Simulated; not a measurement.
The structure below was relaxed with PBEsol, no SOC.

```xyz
8
Lattice="7.0306 -2.1852 0.0000 7.0306 2.1852 0.0000 -1.3795 0.0000 8.5167" Properties=species:S:1:pos:R:3 pbc="T T T"
Se     7.3422     0.0000     1.2039
Se     0.0334     0.0000     5.9490
Se     9.9304     0.0000     7.7257
Se     4.0554     0.0000     3.8988
Hg    12.4747     0.0000     8.2941
Te     6.6969     0.0000     4.5480
Hg     3.0764     0.0000     6.3172
Te     9.5983     0.0000     2.5177
```

Problem. Find the space group and the Wyckoff positions.

Solution. Space group Cm (No. 8); a = 14.061 Å, b = 4.370 Å, c = 8.628 Å, α = γ = 90.00°, β = 99.20°

| atom | site | symmetry | x | y | z |
|---|---|---|---|---|---|
| Se | 2a | m | 0.4640 | 0.0000 | 0.8586 |
| Se | 2a | m | 0.4291 | 0.5000 | 0.3015 |
| Se | 2a | m | 0.2048 | 0.0000 | 0.0929 |
| Se | 2a | m | 0.1667 | 0.5000 | 0.5422 |
| Hg | 2a | m | 0.0173 | 0.0000 | 0.0261 |
| Te | 2a | m | 0.4713 | 0.0000 | 0.4660 |
| Hg | 2a | m | 0.2084 | 0.5000 | 0.2583 |
| Te | 2a | m | 0.2884 | 0.0000 | 0.7044 |

Each cell is one ordered arrangement of few atoms, which overstates ordering effects compared with a random alloy. Whether these cells are dynamically stable was not tested. The final runs are not spin-polarised. The cell was made from HgSe by this change: x(Te) = 0.5, 8 atoms, Cm. Under x(Te) = 0.5, 8 atoms, Cm the cell changed shape so far that it is another structure.
